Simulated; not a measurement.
A structure of AlN 3C slid on a shuffle plane (in a parent form that need not be the stable one) off equilibrium:

```
CELL_PARAMETERS angstrom
      3.11347     0.00000     0.00000
     -1.55674     2.69635     0.00000
      0.00000     0.89878    15.25283
ATOMIC_POSITIONS crystal
  Al 0.00000 0.00000 0.00000
  N  0.97917 0.95833 0.12500
  Al 0.30555 0.61111 0.16667
  N  0.28472 0.56944 0.29167
  Al 0.61111 0.22222 0.33333
  N  0.59028 0.18056 0.45833
  Al 0.91667 0.83333 0.50000
  N  0.89583 0.79167 0.62500
  Al 0.22222 0.44444 0.66667
  N  0.20139 0.40278 0.79167
  Al 0.52778 0.05556 0.83333
  N  0.67361 0.34722 0.95833
```

Method: PBE (plane waves to 420 eV, PAW). No spin–orbit coupling. Its k-point mesh 9×9×2, Fermi–Dirac width 0.01 eV.

Task: What forces act on the atoms (eV/Å, in the order given)?

Result: 
```json
[
 {"atom": "Al1", "Fx": "0.000", "Fy": "0.106", "Fz": "0.242"},
 {"atom": "N2", "Fx": "0.000", "Fy": "-0.068", "Fz": "0.062"},
 {"atom": "Al3", "Fx": "0.000", "Fy": "0.006", "Fz": "-0.052"},
 {"atom": "N4", "Fx": "0.000", "Fy": "-0.005", "Fz": "0.047"},
 {"atom": "Al5", "Fx": "0.000", "Fy": "0.001", "Fz": "-0.047"},
 {"atom": "N6", "Fx": "0.000", "Fy": "0.000", "Fz": "0.047"},
 {"atom": "Al7", "Fx": "0.000", "Fy": "0.003", "Fz": "-0.048"},
 {"atom": "N8", "Fx": "0.000", "Fy": "0.016", "Fz": "0.045"},
 {"atom": "Al9", "Fx": "0.000", "Fy": "-0.010", "Fz": "-0.077"},
 {"atom": "N10", "Fx": "0.000", "Fy": "-0.134", "Fz": "-0.118"},
 {"atom": "Al11", "Fx": "0.000", "Fy": "1.058", "Fz": "0.603"},
 {"atom": "N12", "Fx": "0.000", "Fy": "-0.974", "Fz": "-0.705"}
]
```
